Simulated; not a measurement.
Consider W₃N₄ (space group Pm-3m, No. 221; a = 4.215 Å). Axes: x, y, z lie along the cube axes.

(Cell as relaxed with PBE.)

Levels (PAW): PBE (420 eV, no spin-orbit coupling); PBEsol (420 eV, spin-orbit coupling left out).

Each level relaxes its own structure.

| base | PBE | PBEsol |
|---|---|---|
| volume per atom | 10.70 Å³ | 10.43 Å³ |
| lattice parameter a | 4.215 Å | 4.179 Å |
| band gap | zero | zero |

Perturbation: compressive biaxial strain of 2.99 % in the plane normal to [001], as in epitaxy on a mismatched substrate; the out-of-plane cell vector and the atoms relax.

```json
[
 {"quantity": "pressure (mean of the normal stresses, compression positive)", "PBE": "20.3 GPa", "PBEsol": "___"},
 {"quantity": "energy relative to the base (free energy F)", "PBE": "+57 meV/atom", "PBEsol": "___"}
]
```

Q: Predict the PBEsol column.

A: 
- pressure (mean of the normal stresses, compression positive), PBEsol: 22.2 GPa
- energy relative to the base (free energy F), PBEsol: +61 meV/atom

PBE's pressure lies 1.9 GPa below PBEsol's; PBE's energy relative to the base lies 3.7 meV/atom below PBEsol's. Neither level is exact; PBEsol is the comparison here, not a measurement.

Without a gap, meshes like the base's 11×11×11 leave anisotropic stresses uncertain by several tenths of a GPa, and small strain energies with them. Whether these cells are dynamically stable was not tested. The final runs are not spin-polarised.
